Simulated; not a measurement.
Base system: BP in the zinc blende structure (space group F-43m, No. 216).

```
BP
1.0
    0.00000     2.27418     2.27418
    2.27418     0.00000     2.27418
    2.27418     2.27418     0.00000
B P
1 1
Direct
  0.00000   0.00000   0.00000
  0.25000   0.25000   0.25000
```

Cartesian axes are those of the cell as printed.

Calculations: unnamed code, PBE, PAW, cutoff 420 eV, spin-orbit coupling left out.

Before the change:

The shortest interatomic distance comes out as 1.969 Å.

Perturbation: tensile biaxial strain of 1.00 % in the plane normal to [001], as in epitaxy on a mismatched substrate; the out-of-plane cell vector and the atoms relax.

### Question
What does the calculation give for the in-plane stress, shortest interatomic distance and ratio −ε⊥/ε∥ after the change?

### Answer
The mean in-plane stress (compression positive) comes out as -3.7 GPa; the shortest interatomic distance grows by 0.0103 Å, from 1.969 Å to 1.980 Å; the ratio −ε⊥/ε∥ comes out as 0.43.

Whether these cells are dynamically stable was not tested.
